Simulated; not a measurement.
ZrSiO (P4/nmm, No. 129, 6 atoms in the cell; start mp-7915)

Calculation: LDA (PAW).

Settings: plane-wave cutoff 520 eV, 16×16×8 k mesh (along the axes of the cell as run), Fermi–Dirac smearing 0.05 eV, scalar-relativistic PAW data made under PBE.

Cell (relaxed at this level):

```
ZrOSi
1.0
    3.25113     0.00000     0.00000
    0.00000     3.25113     0.00000
    0.00000     0.00000     7.21478
Zr Si O
2 2 2
Direct
  0.00000   0.50000   0.68915
  0.50000   0.00000   0.31085
  0.50000   0.50000   0.00000
  0.00000   0.00000   0.00000
  0.00000   0.50000   0.38832
  0.50000   0.00000   0.61168
```

For ZrSiO (P4/nmm, No. 129, 6 atoms in the cell; start mp-7915), the band gap comes out as none and the bulk modulus is 197 GPa.

Note: the relaxation could not lower the start's symmetry, so the cell can be a saddle point above a distorted one; the bulk modulus is −V dP/dV from two relaxed cells at ±2 % in volume.

Spin–orbit coupling is not included.

The relaxation of the cell shown cost roughly 3 core-minutes of CPU time; the two cells at ±2 % in volume came on top.

A start named mp-… is a Materials Project structure, which need not be a measured phase.
